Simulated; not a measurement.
**How far PBE and r2SCAN part for CaF2, biaxial strain −0.23 %, plane normal [001], relaxed out of plane**

Base system: CaF2 in the fluorite structure (space group Fm-3m, No. 225; a = 5.511 Å). Axes: x, y, z lie along the cube axes.

(Cell as relaxed with PBE.)

Levels (PAW): PBE (420 eV, scalar-relativistic without spin-orbit coupling); r2SCAN (500 eV, no spin-orbit coupling).

Each level relaxes its own structure.

```
base                      PBE    r2SCAN
-------------------  --------  --------
volume per atom      13.95 Å³  13.41 Å³
lattice parameter a   5.511 Å   5.439 Å
band gap              7.14 eV   8.03 eV
```

The change: compressive biaxial strain of 0.23 % in the plane normal to [001], as in epitaxy on a mismatched substrate; the out-of-plane cell vector and the atoms relax.

```json
[
 {"quantity": "electron mass", "PBE": "0.55 mₑ (at Γ)", "r2SCAN": "…"},
 {"quantity": "band gap", "PBE": "7.16 eV", "r2SCAN": "…"},
 {"quantity": "volume per atom", "PBE": "13.90 Å³", "r2SCAN": "…"}
]
```

Problem. What does r2SCAN give?

Solution. 
- electron mass, r2SCAN: 0.56 mₑ (at Γ)
- band gap, r2SCAN: 8.04 eV
- volume per atom, r2SCAN: 13.37 Å³

PBE's band gap lies 0.888 eV below r2SCAN's; PBE's volume per atom lies 0.53 Å³ above r2SCAN's (4.0 %). Neither level is exact; r2SCAN is the comparison here, not a measurement.

Effective masses come from finite differences of ±0.01 Å⁻¹. No phonon test of stability was made.
